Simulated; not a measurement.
Step by step: energy change on adding 2 H to slab B from H2 (gas)

This concerns the energy change on adding 2 H to slab B from H2 (gas). Reaction: cell B + H2 (gas) → cell A. The sign is products less reactants.

A: a slab of Pt (fcc, Fm-3m) cut along (111), 38 atoms, hexagonal cell of 8.43 Å (61.5 Å²), symmetry Cm within 0.02 Å, 7.8 Å thick under 16 Å of vacuum, in-plane vectors held at the crystal's; planes from bottom to top: Pt9 × 4 | H2; added, foreign or displaced atoms, above the top plane: two times H bound to 3 Pt at 1.86–1.87 Å; against B it holds 2 H more, on a cell with nine atoms a plane. Spin state of A with PBE: run without spin.

B: a slab of Pt (fcc, Fm-3m) cut along (111), 36 atoms, hexagonal cell of 8.43 Å (61.5 Å²), symmetry P-3m1 within 0.02 Å, 6.9 Å thick under 16 Å of vacuum, in-plane vectors held at the crystal's; planes from bottom to top: Pt9 × 4; all atoms within 0.5 Å of the crystal's sites, so no reconstruction; spin state with PBE: run without spin.

Setting: static, neutral cells (PAW) whose structures rest at the PBE level. The program runs with its default PAW set. Other levels take these structures. The lattices are those relaxed with PBE, so at other levels the solids can be strained, which adds to the spread. Larger cells are relaxed from a start prepared with the learned potential CHGNet, on a coarser mesh till forces fall under 0.03 eV/Å, which some starts already meet. A dispersion term (D3(BJ), or D4 for r2SCAN) was computed beside these levels and is taken off wherever the name lacks it. The PAW files were made for PBE and serve at the other functionals too. Space groups of crystals are read within 0.01 Å. The runs are scalar-relativistic, without spin-orbit coupling. Cell A has symmetry Cm within 0.02 Å and got no random move, so less symmetric positions, which may lie lower, weren't tried.

Total energies of the cells in eV, at zero smearing width. They compare only within one column; the weights balance every element.

```tsv
cell	atoms	weight	PBE	r2SCAN+D4
A: Pt(111) slab with 2 H	38	+1	-450849.99305	-451350.72024
B: Pt(111) slab	36	−1	-450817.32941	-451317.69735
H2 (gas)	2	−1	-31.74439	-31.89041
```

PBE: (-450849.99305) − (-450817.32941) − (-31.74439) = -0.919 eV.

r2SCAN+D4: (-451350.72024) − (-451317.69735) − (-31.89041) = -1.132 eV.

What follows from the PBE value: Per mole of the reaction as written, -0.919 eV × 96.485 = -88.7 kJ.
